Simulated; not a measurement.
# Response to strain in ZnO

Base system: ZnO in the wurtzite structure (space group P6_3mc, No. 186; a = 3.279 Å, c = 5.294 Å). Axes: x lies along a and z along c of the hexagonal cell.

Strains are applied to the cell and any free atomic positions relax; under biaxial strain the out-of-plane vector relaxes too.

Computed with PBE (PAW; 420 eV plane waves; scalar-relativistic without spin-orbit coupling).

```csv
case,band gap,out-of-plane strain
base,0.74 eV,–
"biaxial strain −3.00 %, plane normal [001], relaxed out of plane",0.69 eV,+2.70 %
"biaxial strain −2.40 %, plane normal [001], relaxed out of plane",0.71 eV,+2.16 %
"biaxial strain −1.80 %, plane normal [001], relaxed out of plane",___,___
"biaxial strain −1.20 %, plane normal [001], relaxed out of plane",0.73 eV,+1.09 %
"biaxial strain −0.60 %, plane normal [001], relaxed out of plane",0.74 eV,+0.55 %
```

### Question
What belongs in the blanks?

### Answer

- biaxial strain −1.80 %, plane normal [001], relaxed out of plane, band gap: 0.72 eV
- biaxial strain −1.80 %, plane normal [001], relaxed out of plane, out-of-plane strain: +1.63 %

Stability against distortions was not tested.
